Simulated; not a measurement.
A computed series for WSe2: pressure series

Consider WSe2 (space group P6_3/mmc, No. 194; a = 3.230 Å, c = 12.411 Å; layered, stacked along the Cartesian z axis).

Cell and atoms are relaxed at each pressure.

Calculations: PBEsol-D3(BJ) (PAW, spin-orbit coupling left out).

```json
[
 {"P (GPa)": "-2.00", "V (Å³/atom)": "19.349"},
 {"P (GPa)": "-1.00", "V (Å³/atom)": "18.989"},
 {"P (GPa)": "0.30", "V (Å³/atom)": "18.617"},
 {"P (GPa)": "0.70", "V (Å³/atom)": "18.515"},
 {"P (GPa)": "1.50", "V (Å³/atom)": "18.328"},
 {"P (GPa)": "3.00", "V (Å³/atom)": "18.017"},
 {"P (GPa)": "5.00", "V (Å³/atom)": "17.662"},
 {"P (GPa)": "7.51", "V (Å³/atom)": "17.281"},
 {"P (GPa)": "10.01", "V (Å³/atom)": "16.951"}
]
```

A third-order Birch–Murnaghan fit to these points gives V₀ = 18.70 Å³/atom, B₀ = 69 GPa and B₀′ = 8.3. At pressure 10 GPa the volume is 90.6 % of V₀.

Between the base and pressure 7.5 GPa the gap moves from 0.67 eV to 0.39 eV, a mean slope of -38 meV/GPa.

With W present, leaving out spin-orbit coupling can change the band edges. Load acts through the strain it causes; cell and atoms are relaxed under it. No phonon test of stability was made. Competing high-pressure phases were not computed.
